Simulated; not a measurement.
**Hypothetical CdI2 type CeO2, thickness series**

Base system: CeO$_{2}$ in the CdI2 type structure (space group P-3m1, No. 164; a = 3.5939 Å, c = 4.4104 Å; a hypothetical phase, not in the database extracts checked).

Free-standing slabs (3 atom(s) a layer) normal to the stacking axis with 15 Å of vacuum; in-plane cell relaxed.

Calculations: DFT with r2SCAN+rVV10, PAW potentials and a 500 eV plane-wave cutoff, no spin-orbit coupling.

Notes on the quantities. excess energy per area of both faces: slab less bulk energy over the cell's area: twice a surface energy.

```csv
variant,excess energy per area of both faces,gap character,band gap,smallest direct gap,in-plane lattice parameter a
base,–,–,2.52 eV,2.67 eV,3.594 Å
1 layer,0.25 J/m²,"indirect, K–Γ (40 % along) → Γ",2.77 eV,2.91 eV,3.595 Å
2 layers,0.28 J/m²,"indirect, K–Γ (33 % along) → Γ",2.67 eV,2.83 eV,3.594 Å
3 layers,0.28 J/m²,"indirect, k = (0, 0.364, 0) in the run's primitive reciprocal basis → Γ",2.62 eV,2.77 eV,3.594 Å
4 layers,0.28 J/m²,"indirect, k = (0, 0.364, 0) in the run's primitive reciprocal basis → Γ",2.58 eV,___,3.594 Å
```

### Question
Estimate the withheld entry from the trend.

### Answer

- 4 layers, smallest direct gap: 2.73 eV

The excess energy carries the mismatch between the slab's and the bulk's meshes. No phonon test of stability was made. Starting moments died away, wholly or in part, for the base; another magnetic solution may exist. All final runs are without spin polarisation.
